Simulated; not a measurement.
Subject: the reaction energy. Reaction: NaCl (rock salt) + 1/2 Cl2 (gas) → NaCl2 (fluorite). Negative: the products are lower in energy.

NaCl2 (fluorite, Fm-3m), 3 atoms in the cell; this is a structure built by hand that this text hasn't matched to a measured one; metallic (partly filled levels) with PBE; no starting moments were set, so a lower magnetic state, possible with its odd number of electrons, isn't ruled out; k-point mesh 10×10×10 on the run's own vectors.
```yaml
crystal:
  lattice:
    - [0.00000, 3.35570, 3.35570]
    - [3.35570, 0.00000, 3.35570]
    - [3.35570, 3.35570, 0.00000]
  atoms:
    - { symbol: Na, position: [0.00000, 0.00000, 0.00000] }
    - { symbol: Cl, position: [0.25000, 0.25000, 0.25000] }
    - { symbol: Cl, position: [0.75000, 0.75000, 0.75000] }
```

NaCl (rock salt, Fm-3m), 2 atoms in the cell, k-point mesh 10×10×10 on the run's own vectors.
```
NaCl
1.0
    0.00000     2.84747     2.84747
    2.84747     0.00000     2.84747
    2.84747     2.84747     0.00000
Na Cl
1 1
Direct
  0.00000   0.00000   0.00000
  0.50000   0.50000   0.50000
```

An isolated Cl2 molecule (singlet) in a box of 11 × 11 × 14 Å.

All numbers come from an electronic-structure code, plane waves with PAW, the program's default PAW set, cutoff 420 eV, 500 eV for r2SCAN. The structures are at rest with PBE; other levels are single points on them. Neutral cells; Fermi-Dirac smearing of at most 0.05 eV in the solids, energies taken to zero width. The lattices are those relaxed with PBE, so at other levels the solids can be strained, which adds to the spread. A dispersion term (D3(BJ), or D4 for r2SCAN) was computed beside these levels and is taken off wherever the name lacks it. Static lattices, no vibrational contributions.

### Question
What is the computed value (PBE)?

### Answer
0.92 eV, for NaCl (rock salt) + 1/2 Cl2 (gas) → NaCl2 (fluorite).

### Question
How does the value move with the functional?

### Answer
```
Method  value (eV)  less PBE
------  ----------  --------
r2SCAN        1.00      0.08
```

The levels span 0.08 eV, from PBE (0.92) to r2SCAN (1.00).
